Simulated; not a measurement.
A computed series for ZnSnP2: pressure series

Take ZnSnP2 in the chalcopyrite structure (space group I-42d, No. 122; a = 5.7024 Å, c = 11.4360 Å) as the base.

Cell and atoms are relaxed at each pressure.

Calculations: PBE (PAW, no spin-orbit coupling), earlier PAW set.

```csv
case,width of the top valence band,lattice parameter a,band gap
base,1.33 eV,5.702 Å,0.68 eV
pressure −2 GPa,1.26 eV,5.768 Å,0.51 eV
pressure −1 GPa,?,?,?
pressure 1.8 GPa,1.40 eV,5.652 Å,0.80 eV
pressure 4.2 GPa,1.48 eV,5.594 Å,0.95 eV
pressure 9 GPa,1.62 eV,5.498 Å,1.16 eV
pressure 18 GPa,1.85 eV,5.359 Å,0.98 eV
pressure 45 GPa,2.36 eV,5.089 Å,0.49 eV
pressure 60 GPa,2.58 eV,4.971 Å,0.22 eV
```

### Question
Fill in the withheld entries from the trend.

### Answer

- pressure −1 GPa, width of the top valence band: 1.30 eV
- pressure −1 GPa, lattice parameter a: 5.734 Å
- pressure −1 GPa, band gap: 0.60 eV

Load acts through the strain it causes; cell and atoms are relaxed under it. No phonon test of stability was made. No other phases were tried under pressure. A zero or small gap of ZnSnP2 under pressure 60 GPa can be the functional's error rather than a property of the material.
